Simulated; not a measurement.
hexagonal La2O3 (0 0 1) on silicon (1 1 1) (film strained to the substrate, faces as cut)

A periodic stack without vacuum, hexagonal La2O3 (0 0 1) on silicon (1 1 1) (film strained to the substrate, faces as cut): substrate slab Si10, film La4O6, surface cells [[0, -1], [1, -1]] and [[0, -1], [1, 0]], film strained by -1.8 and -1.8 %, faces Si/Si and O/O as cut (like faces can put a slab off its formula). The silicon is cut through its double layers, so each outermost Si keeps one Si neighbour instead of the three at the usual (1 1 1) face; the offsets belong to this unusual termination.

The start was prepared with a machine-learned potential, and the result is one local minimum, with the in-plane cell held and forces under 0.04 eV/Å; the film can end far from its bulk form.

Levels used, each named beside its values: PBE (plane waves to 420 eV, PAW); HSE06 (plane waves to 420 eV, PAW). Geometries and values that name no level are of the first. No spin–orbit coupling; PBE gaps are too small against experiment. Its k-point mesh 7×7×1, Fermi–Dirac width 0.05 eV. HSE06 ran on meshes of its own (6×6×6, 5×5×3); its edges and gaps are taken over the mesh and over extra points off it, mostly where PBE has its edges.

```
Property                                                                                                                              Value
------------------------------------------------------------------------------------------------------------------  -----------------------
interface area                                                                                                                      13.0 Å²
period                                                                                                                              28.70 Å
gaps between the outermost planes at the two interfaces                                                                     1.54 and 1.54 Å
La–Si contacts across the interfaces within 1.22 times the sum of covalent radii                                             4, mean 3.07 Å
O–Si contacts across the interfaces within 1.22 times the sum of covalent radii                                              2, mean 1.80 Å
Fermi level over the substrate's valence edge (PBE)                                                                                -0.04 eV
valence offset, film less substrate (PBE)                                                                                          -3.23 eV
conduction offset (PBE)                                                                                                            -0.01 eV
valence offset, film less substrate (HSE06 edges on the PBE line-up)                                                               -3.84 eV
conduction offset (HSE06 edges on the PBE line-up)                                                                                 +0.37 eV
spin-polarised check at this geometry                                                                               falls back to no moment
```

```yaml
crystal:
  lattice:
    - [3.86780, 0.00009, -0.03110]
    - [1.93401, 3.34958, 0.02123]
    - [0.08552, 1.99883, 28.72617]
  atoms:
    - { symbol: Si, position: [0.56824, 0.27452, 0.03421] }
    - { symbol: Si, position: [0.43214, 0.06186, 0.10708] }
    - { symbol: Si, position: [0.77921, 0.37794, 0.13592] }
    - { symbol: Si, position: [0.81486, 0.32421, 0.21843] }
    - { symbol: Si, position: [0.15891, 0.63862, 0.24583] }
    - { symbol: Si, position: [0.18833, 0.58242, 0.32844] }
    - { symbol: Si, position: [0.53238, 0.89658, 0.35584] }
    - { symbol: Si, position: [0.56852, 0.83238, 0.43835] }
    - { symbol: Si, position: [0.91557, 0.14037, 0.46721] }
    - { symbol: Si, position: [0.77690, 0.41691, 0.54006] }
    - { symbol: La, position: [0.98331, 0.01682, 0.73142] }
    - { symbol: La, position: [0.27582, 0.42525, 0.62273] }
    - { symbol: O, position: [0.63328, 0.71404, 0.67580] }
    - { symbol: O, position: [0.93689, 0.10107, 0.59370] }
    - { symbol: O, position: [0.32695, 0.33161, 0.75569] }
    - { symbol: La, position: [0.06899, 0.86409, 0.95161] }
    - { symbol: La, position: [0.36070, 0.27235, 0.84297] }
    - { symbol: O, position: [0.71117, 0.56368, 0.89848] }
    - { symbol: O, position: [0.01708, 0.95502, 0.81863] }
    - { symbol: O, position: [0.40792, 0.17211, 0.98058] }
```
